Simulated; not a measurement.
A structure of GaN-ML on WSe2 (WSe2 trigonal-prismatic (1H); GaN-ML a predicted or substrate-bound sheet, here free; layers strained to one cell) off equilibrium:

```yaml
crystal:
  lattice:
    - [3.28548, 0.00000, 0.00000]
    - [-1.64274, 2.84531, 0.00000]
    - [0.00000, 0.00000, 24.71000]
  atoms:
    - { symbol: Se, position: [0.66667, 0.33333, 0.36423] }
    - { symbol: W, position: [0.33333, 0.66667, 0.43221] }
    - { symbol: Se, position: [0.66667, 0.33333, 0.50020] }
    - { symbol: Ga, position: [0.00000, 0.00000, 0.63577] }
    - { symbol: N, position: [0.33333, 0.66667, 0.63577] }
```

The numbers are results of PBE+D3(BJ) (plane waves to 420 eV, PAW), not measurements. Scalar-relativistic, without spin–orbit coupling. Its k-point mesh 12×12×1, Fermi–Dirac width 0.01 eV. A dipole correction is on.

What forces act on the atoms (eV/Å, in the order given)?


```json
[
 {"atom": "Se1", "Fx": "0.000", "Fy": "0.000", "Fz": "-0.075"},
 {"atom": "W2", "Fx": "0.000", "Fy": "0.000", "Fz": "0.009"},
 {"atom": "Se3", "Fx": "0.000", "Fy": "0.000", "Fz": "0.128"},
 {"atom": "Ga4", "Fx": "0.000", "Fy": "0.000", "Fz": "-0.091"},
 {"atom": "N5", "Fx": "0.000", "Fy": "0.000", "Fz": "0.029"}
]
```
